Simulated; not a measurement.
**Point defect Nb interstitial in NbAs (I4_1md)**

The numbers are results of PBE, PAW (plane waves to 420 eV), not measurements. Details: 72-site cell; 4×4×3 shifted k-points; start: void with 3As1Nb nearest; not converged in cell size; the relaxation kept the symmetry of the starting site; relaxed from one start, so a lower configuration may exist; flagged in the runs: a host that isn't quite at rest in this cell.

Neighbours after relaxation, in Å: of the Nb atom: As 2.40, As 2.40, As 2.45, Nb 2.60, Nb 2.60, and further Nb from 2.76 on.

Formation energies E_f are those of the neutral cell. Chemical conditions: As-rich (Δμ(Nb) = -1.39 eV; only phases computed here count, gases as isolated molecules at 0 K); Nb-rich (Δμ(Nb) = 0.00 eV; only phases computed here count, gases as isolated molecules at 0 K). Reference phases: Nb: bcc Nb. Only the elements bound these limits: other niobium arsenides, such as NbAs₂, are left out, so the real range of conditions for NbAs is narrower.

The name describes the start; the neighbours show where the added atom ended.

```json
[
 {"charge": "0", "moment (μB)": "not spin-polarised", "largest move off a lattice site (Å)": "0.49", "E_f, As-rich (eV)": "6.79", "E_f, Nb-rich (eV)": "5.41"}
]
```

Flagged in the runs: a host that isn't quite at rest in this cell.
